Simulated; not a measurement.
Ge on the (111) surface of germanium (H on every top atom; a constructed slab, bottom: 1 H on 1 bottom sites), one in a cell of 57 Å², energies for each. Energies are against bulk germanium, per atom (not a free atom), without zero-point or thermal terms; each row is named by its start. No converged result for: 1 more start.

Level of theory: PBE (plane waves to 420 eV, PAW).

Model: 41-atom slab, 13.8 Å thick at the start with caps and adatoms under the adsorbate (thin: gaps and levels are the slab's own), 3x3x1 mesh, Fermi-Dirac 0.01 eV, dipole correction, 20 atoms held, the rest relaxed; each run with such symmetry as its start has; spin-polarised, no spin-orbit, no U, no dispersion correction.

A negative adsorption energy means that the adsorbate is more stable on the surface than in its reference. Heights count from the host atoms within 0.3 Å of the top one. Moments of ungapped slabs depend on the mesh.

```
starting site                        E_ads (eV)  height (Å)  nearest host atom (Å)  bonded to  change of the vacuum step (eV)  lateral drift (Å)  moment (μB)
-----------------------------------  ----------  ----------  ---------------------  ---------  ------------------------------  -----------------  -----------
hollow H-H-H over Ge at depth 2.3 Å  (withheld)  (withheld)                 H 2.30         Ge                           -0.49                0.0          0.2
hollow H-H-H over Ge at depth 5.6 Å  (withheld)        0.07                 H 2.31       3 Ge                           -0.30                0.0          0.0
bridge H-H (span 4.1 Å)                    2.59        0.12                 H 2.21       3 Ge                           -0.21                0.1          0.0
```

Question: Some entries are withheld; supply them.

Answer: 
- hollow H-H-H over Ge at depth 2.3 Å, E_ads (eV): 2.90
- hollow H-H-H over Ge at depth 2.3 Å, height (Å): 0.24
- hollow H-H-H over Ge at depth 5.6 Å, E_ads (eV): 2.94
